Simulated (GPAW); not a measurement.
GPAW run on Mo₃Si (P1, 8 atoms in the cell): self-consistent single point.

Method of the run: PBE, GPAW PAW datasets PBE (gpaw-data 1.0.1) (plane waves; GPAW 25.7.0).

The change in words: atoms moved at random. Reference geometry:
```yaml
crystal:
  lattice:
    - [4.93890, 0.00000, 0.00000]
    - [0.00000, 4.93890, 0.00000]
    - [0.00000, 0.00000, 4.93890]
  atoms:
    - { symbol: Si, position: [0.50000, 0.50000, 0.50000] }
    - { symbol: Si, position: [0.00000, 0.00000, 0.00000] }
    - { symbol: Mo, position: [0.25000, 0.00000, 0.50000] }
    - { symbol: Mo, position: [0.50000, 0.25000, 0.00000] }
    - { symbol: Mo, position: [0.50000, 0.75000, 0.00000] }
    - { symbol: Mo, position: [0.75000, 0.00000, 0.50000] }
    - { symbol: Mo, position: [0.00000, 0.50000, 0.75000] }
    - { symbol: Mo, position: [0.00000, 0.50000, 0.25000] }
```

Reference input (self-consistent single point, DFT PBE, plane waves, GPAW PAW datasets PBE (gpaw-data 1.0.1)): mode = pw; ecut = 600 eV; xc = PBE; kpts = 5 5 5; mesh shift (steps) = 0 0 0; occupations.name = methfessel-paxton; occupations.width = 0.2 eV; occupations.order = 0; nbands = -16; convergence.density = 1e-05 e/electron; convergence.energy = 1e-05 eV/electron; symmetry.symmorphic = false. This run's input differs from it in these lines:

```diff
@@ -8,10 +8,10 @@
                     [0.000000, 0.000000, 4.938900]],
-              scaled_positions=[[0.500000, 0.500000, 0.500000],
-                                [0.000000, 0.000000, 0.000000],
-                                [0.250000, 0.000000, 0.500000],
-                                [0.500000, 0.250000, 0.000000],
-                                [0.500000, 0.750000, 0.000000],
-                                [0.750000, 0.000000, 0.500000],
-                                [0.000000, 0.500000, 0.750000],
-                                [0.000000, 0.500000, 0.250000]],
+              scaled_positions=[[0.509989, 0.489533, 0.511257],
+                                [-0.002324, 0.011332, 0.005829],
+                                [0.251170, 0.008295, 0.493711],
+                                [0.501132, 0.254201, -0.000785],
+                                [0.497718, 0.736727, -0.003065],
+                                [0.746330, -0.006989, 0.500062],
+                                [0.002566, 0.506502, 0.752905],
+                                [-0.006580, 0.500400, 0.240085]],
               pbc=True)
```

Log, with long lists cut:

```
     iter     time        total  log10-change:
                         energy   eigst   dens
iter:   1 --:--:--   -85.444014
iter:   2 --:--:--   -85.014626   -0.36  -1.17
iter:   3 --:--:--   -81.176691   -0.22  -1.19
iter:   4 --:--:--   -81.059564   -1.56  -1.62
iter:   5 --:--:--   -81.064865   -1.13  -1.64
   [... 4 lines left out ...]
iter:  10 --:--:--   -80.907222   -3.34  -2.02
iter:  11 --:--:--   -80.806140   -2.53  -2.11
iter:  12 --:--:--   -80.778977   -2.60  -2.37
iter:  13 --:--:--   -80.778538   -3.14  -2.90
iter:  14 --:--:--   -80.778665c  -4.50  -3.29
iter:  15 --:--:--   -80.778429c  -4.91  -3.27
iter:  16 --:--:--   -80.778406c  -4.86  -3.47
iter:  17 --:--:--   -80.778418c  -5.78  -3.70
iter:  18 --:--:--   -80.778422c  -6.08  -3.81
iter:  19 --:--:--   -80.778405c  -6.02  -3.87
iter:  20 --:--:--   -80.778408c  -6.45  -4.05
iter:  21 --:--:--   -80.778409c  -6.89  -4.22
iter:  22 --:--:--   -80.778408c  -7.46c -4.41
iter:  23 --:--:--   -80.778407c  -7.75c -4.46
iter:  24 --:--:--   -80.778407c  -8.14c -4.60
iter:  25 --:--:--   -80.778406c  -7.46c -4.65
iter:  26 --:--:--   -80.778406c  -8.25c -4.87
iter:  27 --:--:--   -80.778406c  -8.33c -4.98
iter:  28 --:--:--   -80.778406c  -8.27c -5.16c
Converged after 28 iterations.

Dipole moment: (0.904985, -1.739487, -0.210659) |e|*Ang

Energy contributions relative to reference atoms: (reference = -676577.124290)

Kinetic:        -71.387261
Potential:      +43.035955
External:        +0.000000
XC:             -50.582187
Entropy (-ST):   -0.067510
Local:           -1.811157
SIC:             +0.000000
--------------------------
Free energy:    -80.812161
Extrapolated:   -80.778406

Showing only first 2 kpts
 Kpt  Band  Eigenvalues  Occupancy
  0    44     13.95811    0.00000
  0    45     14.00996    0.00000
  0    46     14.03196    0.00000
  0    47     14.68923    0.00000

  1    44     13.37870    0.00020
  1    45     13.74435    0.00000
  1    46     13.83394    0.00000
  1    47     14.56284    0.00000

Fermi level: 12.85255

No gap
   [... lines left out ...]
  2 Mo   -0.32184   -0.61412    0.37398
  3 Mo   -0.16628   -1.13272    0.11093
  4 Mo    0.03859    1.45195    0.25839
  5 Mo    0.35654    0.34113   -0.03251
  6 Mo   -0.06903   -0.24564   -0.84712
  7 Mo    0.48564    0.22595    1.03738

Stress tensor:
     0.027541     0.000893    -0.000629
     0.000893     0.025737     0.000323
    -0.000629     0.000323     0.026771
Stress (GPa, Voigt): [ 4.4125  4.1234  4.2892  0.0517 -0.1008  0.143 ]
```

The run converged in 28 iterations. GPAW prints stress with tension positive. Against the reference run the free energy goes up by 23.6 meV/atom, the pressure goes from -5.24 to -4.28 GPa and the largest force goes from 0.000 to 1.475 eV/Å.

The starting cell has typed, rounded lattice constants, without a prior relaxation at this level. Its lattice was rescaled by a random factor within 2.5 % of one. For this run, on top of that: atoms moved at random. Spin polarisation is off. With a pressure of about -4 GPa the cell is away from its equilibrium volume at this level. Forces in this geometry exceed 1 eV/Å.

Cost on one core of a shared machine: roughly 5 min.
